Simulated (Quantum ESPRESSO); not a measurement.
Output of a Quantum ESPRESSO run (abridged):

```
     Message from routine setup:
     using ibrav=0 with symmetry is DISCOURAGED, use correct ibrav instead
     G-vector sticks info
     --------------------
     sticks:   dense  smooth     PW     G-vecs:    dense   smooth      PW
     Sum        3693    3693   1067                79173    79173   12255

     bravais-lattice index     =            0
     lattice parameter (alat)  =      16.1714  a.u.
     unit-cell volume          =    1261.4469 (a.u.)^3
     number of atoms/cell      =            7
     number of atomic types    =            3
     number of electrons       =        56.00
     number of Kohn-Sham states=           32
     kinetic-energy cutoff     =      60.0000  Ry
     charge density cutoff     =     240.0000  Ry
     scf convergence threshold =      1.0E-10
     mixing beta               =       0.4000
     number of iterations used =            8  plain     mixing
     Exchange-correlation= PBESOL
                           (   1   4  10   8   0   0   0)

     crystal axes: (cart. coord. in units of alat)
               a(1) = (  -0.285499   0.285499   0.914867 )
               a(2) = (   0.285499  -0.285499   0.914867 )
               a(3) = (   0.285499   0.285499  -0.914867 )

     reciprocal axes: (cart. coord. in units 2 pi/alat)
               b(1) = (  0.000000  1.751323  0.546528 )
               b(2) = (  1.751323  0.000000  0.546528 )
               b(3) = (  1.751323  1.751323  0.000000 )

     ./Ba.upf
     Pseudo is Norm-conserving + core correction, Zval = 10.0
     Using radial grid of 1938 points,  8 beta functions with:

     ./Hf.upf
     Pseudo is Norm-conserving + core correction, Zval = 12.0
     Using radial grid of 1656 points,  8 beta functions with:

     ./S.upf
     Pseudo is Norm-conserving + core correction, Zval =  6.0
     Using radial grid of 1146 points,  6 beta functions with:

     atomic species   valence    mass     pseudopotential
     Ba               10.00   137.32700     Ba( 1.00)
     Hf               12.00   178.49000     Hf( 1.00)
     S                 6.00    32.06000     S ( 1.00)

     16 Sym. Ops., with inversion, found

   Cartesian axes

     site n.     atom                  positions (alat units)
         1        Ba     tau(   1) = (   0.0000000   0.0000000   0.6546787  )
         2        Ba     tau(   2) = (   0.0000000   0.0000000   1.1750549  )
         3        Hf     tau(   3) = (   0.0000000   0.0000000   0.0000000  )
         4        S      tau(   4) = (   0.0000000   0.2854985   0.0000000  )
         5        S      tau(   5) = (   0.2854985   0.0000000   0.0000000  )
         6        S      tau(   6) = (   0.0000000   0.0000000   1.5344877  )
         7        S      tau(   7) = (   0.0000000   0.0000000   0.2952458  )

     number of k points=    18
                       cart. coord. in units 2pi/alat
        k(    1) = (   0.0000000   0.0000000   0.0000000), wk =   0.0160000
        k(    2) = (   0.3502645   0.3502645   0.0000000), wk =   0.0640000
        k(    3) = (   0.7005290   0.7005290   0.0000000), wk =   0.0640000
   [... 15 lines left out ...]

     Dense  grid:    79173 G-vectors     FFT dimensions: (  80,  80,  80)

     Initial potential from superposition of free atoms

     starting charge      55.9677, renormalised to      56.0000

     Self-consistent Calculation

     iteration #  1     ecut=    60.00 Ry     beta= 0.40
     Davidson diagonalization with overlap
     ethr =  1.00E-02,  avg # of iterations =  5.1

     Threshold (ethr) on eigenvalues was too large:
     Diagonalizing with lowered threshold

     Davidson diagonalization with overlap
     ethr =  7.73E-04,  avg # of iterations =  2.0

     total energy              =    -313.83081461 Ry
     estimated scf accuracy    <       0.39899058 Ry

     iteration #  2     ecut=    60.00 Ry     beta= 0.40
     Davidson diagonalization with overlap
     ethr =  7.12E-04,  avg # of iterations =  3.0

     total energy              =    -313.91775029 Ry
     estimated scf accuracy    <       0.02748668 Ry

     iteration #  3     ecut=    60.00 Ry     beta= 0.40
     Davidson diagonalization with overlap
     c_bands:  1 eigenvalues not converged
     c_bands:  1 eigenvalues not converged
     c_bands:  1 eigenvalues not converged
     c_bands:  1 eigenvalues not converged
     ethr =  4.91E-05,  avg # of iterations = 14.4

     total energy              =    -313.92732267 Ry
     estimated scf accuracy    <       0.01135686 Ry

   [... 8 blocks of this kind left out ...]

     iteration # 12     ecut=    60.00 Ry     beta= 0.40
     Davidson diagonalization with overlap
     ethr =  5.48E-12,  avg # of iterations =  4.8

     total energy              =    -313.92991243 Ry
     estimated scf accuracy    <          8.4E-10 Ry

     iteration # 13     ecut=    60.00 Ry     beta= 0.40
     Davidson diagonalization with overlap
     ethr =  1.50E-12,  avg # of iterations =  4.6

     End of self-consistent calculation

          k = 0.0000 0.0000 0.0000 (  9897 PWs)   bands (ev):

   -54.4220 -23.1767 -23.1767 -23.0125 -19.3736 -19.3509  -5.9279  -4.6706
    -4.6557  -4.5407  -4.5407  -4.5203  -4.5203  -4.4556  -3.2812  -3.1489
     4.1402   4.1402   4.4201   4.4900   5.4145   5.7857   5.7857   6.2056
     6.2056   7.0393   7.0393   7.0563   7.9149   8.9590   8.9590  10.2004

          k = 0.3503 0.3503 0.0000 (  9898 PWs)   bands (ev):

   -54.4219 -23.1821 -23.1820 -23.0121 -19.3671 -19.3496  -5.6667  -5.0136
    -4.8791  -4.8418  -4.5953  -4.4944  -4.0582  -4.0369  -3.1905  -3.1094
     3.2395   4.0708   4.0755   4.6385   4.7083   4.7774   5.7685   6.0259
     6.0870   6.3844   6.6315   7.0424   9.1980   9.3462   9.6802  11.1370

   [... 16 blocks of this kind left out ...]

     highest occupied, lowest unoccupied level (ev):     7.0941    7.9149

!    total energy              =    -313.92991243 Ry
     estimated scf accuracy    <          1.7E-11 Ry

     The total energy is the sum of the following terms:
     one-electron contribution =     -77.03939600 Ry
     hartree contribution      =      59.78429112 Ry
     xc contribution           =     -79.98807897 Ry
     ewald contribution        =    -216.68672857 Ry

     convergence has been achieved in  13 iterations

     Forces acting on atoms (cartesian axes, Ry/au):

     atom    1 type  1   force =     0.00000000   -0.00000000    0.00201227
     atom    2 type  1   force =     0.00000000    0.00000000   -0.00201227
     atom    3 type  2   force =     0.00000000    0.00000000    0.00000000
     atom    4 type  3   force =    -0.00000000   -0.00000000    0.00000000
     atom    5 type  3   force =     0.00000000    0.00000000    0.00000000
     atom    6 type  3   force =     0.00000000    0.00000000   -0.01002833
     atom    7 type  3   force =     0.00000000    0.00000000    0.01002833

     Total force =     0.014465     Total SCF correction =     0.000003

          total   stress  (Ry/bohr**3)                   (kbar)     P=        0.09
   0.00000628  -0.00000000  -0.00000000            0.92       -0.00       -0.00
  -0.00000000   0.00000628  -0.00000000           -0.00        0.92       -0.00
   0.00000000  -0.00000000  -0.00001068            0.00       -0.00       -1.57

   JOB DONE.
```

Question: Reconstruct the input of this run.

Answer: Other spellings and defaults could give the same log, and not every line can be read from it. The input that was run (DFT, PBEsol, plane waves, PseudoDojo standard norm-conserving (PBESOL) pseudopotentials):

```fortran
&CONTROL
    calculation = 'scf'
    prefix = 'run'
    outdir = './work'
    pseudo_dir = './'
    tprnfor = .true.
    tstress = .true.
/
&SYSTEM
    ibrav = 0
    nat = 7
    ntyp = 3
    ecutwfc = 60
    occupations = 'fixed'
    nbnd = 32
/
&ELECTRONS
    conv_thr = 1.0d-10
    mixing_beta = 0.4
/
ATOMIC_SPECIES
Ba   137.3270  Ba.upf
Hf   178.4900  Hf.upf
S     32.0600  S.upf
ATOMIC_POSITIONS {crystal}
Ba    0.3578000000    0.3578000000    0.0000000000
Ba    0.6422000000    0.6422000000    0.0000000000
Hf    0.0000000000    0.0000000000    0.0000000000
S     0.5000000000    0.0000000000    0.5000000000
S     0.0000000000    0.5000000000    0.5000000000
S     0.8386400000    0.8386400000    0.0000000000
S     0.1613600000    0.1613600000    0.0000000000
K_POINTS {automatic}
5 5 5  0 0 0
CELL_PARAMETERS {angstrom}
  -2.4431650000     2.4431650000     7.8290090000
   2.4431650000    -2.4431650000     7.8290090000
   2.4431650000     2.4431650000    -7.8290090000
```

The starting cell comes from a database of computed structures (which also holds hypothetical and non-ambient phases and stackings), without a prior relaxation at this level. Its lattice was rescaled by a random factor within 2.5 % of one. Spin-orbit coupling is off.
